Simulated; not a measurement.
**Several settings converged on NaYS2 (R-3m, 4 atoms in the cell)**

```yaml
crystal:
  lattice:
    - [1.99770, 1.15337, 6.63386]
    - [-1.99770, 1.15337, 6.63386]
    - [0.00000, -2.30674, 6.63386]
  atoms:
    - { symbol: Na, position: [0.00000, 0.00000, 0.00000] }
    - { symbol: Y, position: [0.50000, 0.50000, 0.50000] }
    - { symbol: S, position: [0.24292, 0.24292, 0.24292] }
    - { symbol: S, position: [0.75708, 0.75708, 0.75708] }
```

Base method: LDA (PW92), default PAW files made with PBE (plane waves).

Base settings: basis.ecutwfc = 420 eV; kpoints.mp_grid.grid = 7 7 7; hamiltonian.xc = lda; hamiltonian.pseudopotentials = {kind: paw} (the program's default PAW files); scf.occupations.method = fixed.

The count of work is k-points × plane waves × bands × iterations; it is no time. Core times come from one kind of shared machine, to one figure; runs under 30 s give none.

**Zone-centre phonons against the mesh**

In this ladder: phonons.method = dfpt; phonons.dielectric = true; phonons.rigid_motions = translations.

Frequencies are those of the unrelaxed cell, without the LO-TO term of polar crystals.

Only quantities that move along the ladder and can be compared are tabulated.

| kpoints.mp_grid.grid | lowest optical frequency (cm⁻¹) | core time / last (rough) |
|---|---|---|
| 3 3 3 | 109.3 | 0.3 |
| 4 4 4 | 110.8 | 0.3 |
| 5 5 5 | 111.3 | 0.3 |
| 6 6 6 | 111.4 | 0.4 |
| 9 9 9 | 111.5 | 1 |

Coarsest kpoints.mp_grid.grid that holds the lowest optical frequency within 1 cm⁻¹ of the last step, with all finer ones: 4 4 4, at about 0.3 of the last step's time; the step before is off by 2.2 cm⁻¹.

**The dielectric constant against the mesh**

In this ladder: dielectric = true; dielectric.field_mesh = kpoints.

Only quantities that move along the ladder and can be compared are tabulated.

```csv
kpoints.mp_grid.grid,largest Born charge (mean of the diagonal) (e),mean ε∞,core time / last (rough)
3 3 3,3.518,4.887,–
4 4 4,3.499,5.131,–
5 5 5,3.493,5.259,0.10
8 8 8,3.488,5.372,0.4
11 11 11,3.487,5.384,1
```

Coarsest kpoints.mp_grid.grid that holds the mean ε∞ within 0.05 of the last step, with all finer ones: 8 8 8, at about 0.4 of the last step's time; the step before is off by 0.12.

Coarsest kpoints.mp_grid.grid that holds the largest Born charge (mean of the diagonal) within 0.005 e of the last step, with all finer ones: 8 8 8, at about 0.4 of the last step's time; the step before is off by 0.006 e.

**The size of the supercell around a displaced atom**

On NaYS₂ (R-3m, 4 atoms in the cell), and larger cells.

In this ladder: scf.occupations.method = fermi_dirac; scf.occupations.width = 0.05 eV.

Steps: 1 x 1 x 1 supercell, one Y atom moved by 0.02 angstrom along z; 2 x 1 x 1 supercell, one Y atom moved by 0.02 angstrom along z; and so on, with the mesh thinned in proportion.

Only quantities that move along the ladder and can be compared are tabulated.

| atoms | largest change of a force by the displacement (eV/Å) | count of work / last |
|---|---|---|
| 4 | 0.2059 | 0.053 |
| 8 | 0.1514 | 0.25 |
| 16 | 0.1226 | 0.71 |
| 32 | 0.1270 | 1.0 |

Smallest size that holds the largest change of a force by the displacement within 0.005 eV/Å: not settled: the last two steps still differ by 0.0044 eV/Å, over half the tolerance, so the ladder does not show it.

On the base run: the starting cell comes from a database of computed structures (which also holds hypothetical and non-ambient phases and stackings), without a prior relaxation at this level. Its lattice was rescaled by up to half a per cent. In the base run, with a pressure of about -4 GPa the cell is away from its equilibrium volume at this level.

Keys are those of the program.
